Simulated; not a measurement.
# NaI under a change: uniaxial strain ε_xx = −0.92 %

The reference is NaI in the rock salt structure (space group Fm-3m, No. 225; a = 6.5290 Å). Axes: x, y, z lie along the cube axes.

One thing is altered: uniaxial strain ε_xx = −0.92 %, all other strain components held at zero, atoms relaxed at fixed cell.

All numbers come from PBE, no SOC. Settings: 9×9×9 k-points, 0.05 eV Fermi–Dirac smearing.

The volume per atom drops by 0.32 Å³, from 34.79 Å³ to 34.47 Å³ and the space group becomes I4/mmm (No. 139) (base: Fm-3m (No. 225)). The energy hardly moves and the pressure (mean of the normal stresses, compression positive) goes from zero to 0.15 GPa. The band gap goes up by 0.02 eV (3.58 eV → 3.60 eV) and the gap character remains direct at Γ. The electron mass is still 0.27 mₑ (at Γ) and the valence-band top at Γ (three highest levels, from the VBM) goes from 0.00, 0.00, 0.00 eV to 0.00, 0.00, -0.01 eV. The valley order (the lowest conduction-band minima on the path, energy above the VBM, named in the base's zone) becomes Γ 3.60 eV; X along [100] 4.48 eV; X along [001] 4.49 eV; L along [1-1-1] 5.09 eV (base: Γ 3.58 eV; X along ⟨100⟩ 4.48 eV) and the stress (xx, yy, zz, yz, xz, xy; compression positive) comes out as (0.29, 0.08, 0.08, 0.00, 0.00, 0.00) GPa.

Final structure:

```yaml
crystal:
  lattice:
    - [0.00000, 3.26452, 3.26452]
    - [3.23449, 0.00000, 3.26452]
    - [3.23449, 3.26452, 0.00000]
  atoms:
    - { symbol: I, position: [0.00000, 0.00000, 0.00000] }
    - { symbol: Na, position: [0.50000, 0.50000, 0.50000] }
```

Spin-orbit coupling, missing from the scalar runs, can matter with I. Effective masses come from finite differences of ±0.01 Å⁻¹. No phonon test of stability was made. k-point labels follow each cell's own Brillouin zone.
